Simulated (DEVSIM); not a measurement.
System: TiN/SiON/p-GaAs capacitor, at 250 K.

| layer (left to right) | material | thickness (nm) | Na (cm⁻³) |
|---|---|---|---|
| 1 | SiON | 4.50 | - |
| 2 | GaAs | 5300 | 3e16 |

Metal gate on the left, work function 4.7 eV. Fixed charge at the semiconductor interface 3.1e11 cm⁻² (in units of +e); no interface traps.

This is a model device: material constants are rounded textbook-type values typed into the input, and sizes, dopings and lifetimes were drawn at random. Values at 300 K; Nc and Nv go as T^1.5, mobilities as T to minus their exponent, the gap by Varshni's rule with the affinity fixed.

```tsv
parameter	SiON	GaAs
gap (eV)	7	1.424
affinity (eV)	1.4	4.07
permittivity	5.5	12.9
Nc (cm⁻³)	-	4.7e17
Nv (cm⁻³)	-	9e18
Varshni α (eV/K)	-	0.000541
Varshni β (K)	-	204
```

Model (solved in DEVSIM): 1D Poisson equation in equilibrium, Boltzmann statistics, complete ionisation; no quantum confinement or tunnelling. Metal contacts follow the ideal Schottky-Mott rule: no Fermi-level pinning, no interface dipoles.

Tabulate band edges, carrier densities and field at 0.1 V on the gate.

Energies count from the Fermi level of the right contact; mesh points crowd at the junctions.

```csv
x (μm),Ec (eV),Ev (eV),n (cm⁻³),p (cm⁻³),field (V/cm)
0.000,3.200,-3.800,< 1e2,< 1e2,83000
0.001103,3.209,-3.791,< 1e2,< 1e2,83000
0.002683,3.222,-3.778,< 1e2,< 1e2,83000
0.004005,3.233,-3.767,< 1e2,< 1e2,83000
0.005625,0.576,-0.870,860000,< 1e2,78000
0.008322,0.597,-0.849,330000,< 1e2,77000
0.01458,0.645,-0.801,36000,480,75000
0.03547,0.792,-0.654,< 1e2,440000,66000
0.07338,1.011,-0.435,< 1e2,1.2e10,50000
0.1613,1.289,-0.158,< 1e2,4.6e15,14000
0.3477,1.329,-0.117,< 1e2,3.0e16,≈ 0
1.022,1.329,-0.117,< 1e2,3.0e16,≈ 0
2.224,1.329,-0.117,< 1e2,3.0e16,≈ 0
3.865,1.329,-0.117,< 1e2,3.0e16,≈ 0
4.802,1.329,-0.117,< 1e2,3.0e16,≈ 0
5.074,1.329,-0.117,< 1e2,3.0e16,≈ 0
5.203,1.329,-0.117,< 1e2,3.0e16,≈ 0
5.259,1.329,-0.117,< 1e2,3.0e16,≈ 0
5.290,1.329,-0.117,< 1e2,3.0e16,≈ 0
5.298,1.329,-0.117,< 1e2,3.0e16,≈ 0
5.302,1.329,-0.117,< 1e2,3.0e16,≈ 0
5.304,1.329,-0.117,< 1e2,3.0e16,≈ 0
```
